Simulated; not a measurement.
Starting structure for O on the 1x1 (110) surface of zinc-blende GaAs (cut with top plane As + Ga), one in a 2x1 cell, started at the site 'top As'.

```
CELL_PARAMETERS angstrom
      8.12558     0.00000     0.00000
      0.00000     5.74565     0.00000
      0.00000     0.00000    27.50000
ATOMIC_POSITIONS crystal
  As 0.00000 0.76212 0.34384
  As 0.50000 0.76212 0.34384
  Ga 0.25000 0.55290 0.36878
  Ga 0.75000 0.55290 0.36878
  As 0.25000 0.22684 0.42632
  As 0.75000 0.22684 0.42632
  Ga 0.00000 0.97491 0.42348
  Ga 0.50000 0.97491 0.42348
  As 0.00000 0.73504 0.50000
  As 0.50000 0.73504 0.50000
  Ga 0.25000 0.48141 0.50000
  Ga 0.75000 0.48141 0.50000
  As 0.25000 0.22684 0.57368
  As 0.75000 0.22684 0.57368
  Ga 0.00000 0.97492 0.57653
  Ga 0.50000 0.97492 0.57653
  As 0.00000 0.76211 0.65617
  As 0.50000 0.76211 0.65617
  Ga 0.25000 0.55290 0.63122
  Ga 0.75000 0.55290 0.63122
  O  0.00000 0.76211 0.72526
```

The numbers are results of PBE (plane waves to 420 eV, PAW), not measurements.

Set-up: 21 atoms, 8.6 Å thick at the start under the adsorbate (thin: gaps and levels are the slab's own); mesh 3x4x1; 0.01 eV smearing; dipole correction on; 8 atoms held, the rest relaxed; held to the start's symmetry, so lower structures may exist; spin-polarised, no spin-orbit, no U, no dispersion correction. Held atoms (counted from 1): 1, 2, 3, 4, 5, 6, 7, 8.

Q: Which atoms move most when this structure relaxes, how far, and what energy is gained?

A: the energy falls by 1.29 eV. The run ends with a moment of 0.0 μB a cell. At the end it is bonded to As. In PBE it is, or lies within 0.03 eV of, the lowest of the starts that converged. Moves over a fifth of the largest (Å, atoms counted from 1):

| atom | Δx | Δy | Δz |
|---|---|---|---|
| O21 | 0.00 | 1.11 | -0.84 |

Path of the relaxation:

| step | E − E_final (eV) |
|---|---|
| 1 | 1.294 |
| 2 | 0.592 |
| 4 | 0.151 |
| 5 | 0.086 |
| 6 | 0.042 |
| 7 | 0.012 |
| 9 | 0.001 |
| 10 | 0.000 |
